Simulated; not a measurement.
Start of a relaxation of (Ca,Sr)ZrO3 alloy cell CaSr7Zr8O24 (GdFeO3-type perovskite start), prepared with a machine-learned potential:

```yaml
crystal:
  lattice:
    - [-5.89361, 0.00000, -5.82350]
    - [5.89531, 0.00000, -5.82523]
    - [0.00085, -8.26893, -5.82437]
  atoms:
    - { symbol: Ca, position: [0.34709, 0.88975, 0.75000] }
    - { symbol: Sr, position: [0.85615, 0.38921, 0.75000] }
    - { symbol: Sr, position: [0.14251, 0.61288, 0.25192] }
    - { symbol: Sr, position: [0.64443, 0.11479, 0.24808] }
    - { symbol: Sr, position: [0.13768, 0.10454, 0.24919] }
    - { symbol: Sr, position: [0.63687, 0.60373, 0.25081] }
    - { symbol: Sr, position: [0.36226, 0.39322, 0.75000] }
    - { symbol: Sr, position: [0.86275, 0.89320, 0.75000] }
    - { symbol: Zr, position: [0.49956, 0.50237, 0.99838] }
    - { symbol: Zr, position: [0.00081, 0.99932, 0.99942] }
    - { symbol: Zr, position: [0.00235, 0.50200, 0.99866] }
    - { symbol: Zr, position: [0.49908, 0.99843, 0.99849] }
    - { symbol: Zr, position: [0.25101, 0.75065, 0.50135] }
    - { symbol: Zr, position: [0.74757, 0.24692, 0.50151] }
    - { symbol: Zr, position: [0.74794, 0.75075, 0.50162] }
    - { symbol: Zr, position: [0.25024, 0.24874, 0.50058] }
    - { symbol: O, position: [0.47671, 0.77350, 0.54914] }
    - { symbol: O, position: [0.97706, 0.26362, 0.54574] }
    - { symbol: O, position: [0.02019, 0.73376, 0.45997] }
    - { symbol: O, position: [0.52176, 0.23466, 0.45487] }
    - { symbol: O, position: [0.30919, 0.51919, 0.46310] }
    - { symbol: O, position: [0.81197, 0.02167, 0.45762] }
    - { symbol: O, position: [0.19258, 0.97795, 0.54378] }
    - { symbol: O, position: [0.69070, 0.47886, 0.54090] }
    - { symbol: O, position: [0.98636, 0.77173, 0.95622] }
    - { symbol: O, position: [0.48159, 0.26976, 0.95910] }
    - { symbol: O, position: [0.51959, 0.72929, 0.04238] }
    - { symbol: O, position: [0.02229, 0.23229, 0.03690] }
    - { symbol: O, position: [0.22663, 0.93953, 0.04513] }
    - { symbol: O, position: [0.73016, 0.44373, 0.04003] }
    - { symbol: O, position: [0.27585, 0.57264, 0.95086] }
    - { symbol: O, position: [0.77281, 0.05937, 0.95426] }
    - { symbol: O, position: [0.67873, 0.65020, 0.75000] }
    - { symbol: O, position: [0.18301, 0.14508, 0.75000] }
    - { symbol: O, position: [0.82263, 0.84809, 0.25018] }
    - { symbol: O, position: [0.32281, 0.34827, 0.24982] }
    - { symbol: O, position: [0.40430, 0.92361, 0.24973] }
    - { symbol: O, position: [0.90402, 0.42333, 0.25028] }
    - { symbol: O, position: [0.09688, 0.57403, 0.75000] }
    - { symbol: O, position: [0.58390, 0.06535, 0.75000] }
```

All values below come from PBE (plane waves to 420 eV, PAW). Scalar-relativistic, without spin–orbit coupling. Its k-point mesh 3×3×3, Fermi–Dirac width 0.01 eV.

Held fixed: nothing of the cell; free forces relaxed under 0.03 eV/Å.

**Question.** What does it relax into, and how much energy is released?

**Answer.** The energy falls by 0.076 eV, and the end has space group Cm, which the start had and the run cannot lower.

```yaml
crystal:
  lattice:
    - [-5.86609, 0.00000, -5.79469]
    - [5.87461, 0.00000, -5.80332]
    - [0.00426, -8.23539, -5.79901]
  atoms:
    - { symbol: Ca, position: [0.34859, 0.88872, 0.75000] }
    - { symbol: Sr, position: [0.85502, 0.39040, 0.75000] }
    - { symbol: Sr, position: [0.14309, 0.61223, 0.25209] }
    - { symbol: Sr, position: [0.64518, 0.11432, 0.24791] }
    - { symbol: Sr, position: [0.13824, 0.10358, 0.24967] }
    - { symbol: Sr, position: [0.63791, 0.60325, 0.25033] }
    - { symbol: Sr, position: [0.36165, 0.39426, 0.75000] }
    - { symbol: Sr, position: [0.86252, 0.89385, 0.75000] }
    - { symbol: Zr, position: [0.49935, 0.50242, 0.99871] }
    - { symbol: Zr, position: [0.00087, 0.99949, 0.99932] }
    - { symbol: Zr, position: [0.00214, 0.50185, 0.99888] }
    - { symbol: Zr, position: [0.49909, 0.99849, 0.99861] }
    - { symbol: Zr, position: [0.25102, 0.75073, 0.50112] }
    - { symbol: Zr, position: [0.74771, 0.24710, 0.50139] }
    - { symbol: Zr, position: [0.74806, 0.75113, 0.50129] }
    - { symbol: Zr, position: [0.25019, 0.24881, 0.50068] }
    - { symbol: O, position: [0.47663, 0.77168, 0.54869] }
    - { symbol: O, position: [0.97708, 0.26269, 0.54494] }
    - { symbol: O, position: [0.02004, 0.73511, 0.46076] }
    - { symbol: O, position: [0.52188, 0.23626, 0.45511] }
    - { symbol: O, position: [0.30665, 0.51816, 0.46465] }
    - { symbol: O, position: [0.80949, 0.02096, 0.45849] }
    - { symbol: O, position: [0.19456, 0.97952, 0.54121] }
    - { symbol: O, position: [0.69324, 0.48013, 0.53902] }
    - { symbol: O, position: [0.98577, 0.77073, 0.95879] }
    - { symbol: O, position: [0.48226, 0.26915, 0.96098] }
    - { symbol: O, position: [0.51798, 0.72946, 0.04151] }
    - { symbol: O, position: [0.02130, 0.23280, 0.03535] }
    - { symbol: O, position: [0.22699, 0.94137, 0.04489] }
    - { symbol: O, position: [0.73081, 0.44587, 0.03924] }
    - { symbol: O, position: [0.27532, 0.57038, 0.95131] }
    - { symbol: O, position: [0.77202, 0.05763, 0.95506] }
    - { symbol: O, position: [0.67663, 0.65021, 0.75000] }
    - { symbol: O, position: [0.18104, 0.14478, 0.75000] }
    - { symbol: O, position: [0.82443, 0.84830, 0.25021] }
    - { symbol: O, position: [0.32464, 0.34851, 0.24979] }
    - { symbol: O, position: [0.40496, 0.92038, 0.25010] }
    - { symbol: O, position: [0.90506, 0.42048, 0.24990] }
    - { symbol: O, position: [0.09601, 0.57712, 0.75000] }
    - { symbol: O, position: [0.58456, 0.06772, 0.75000] }
```
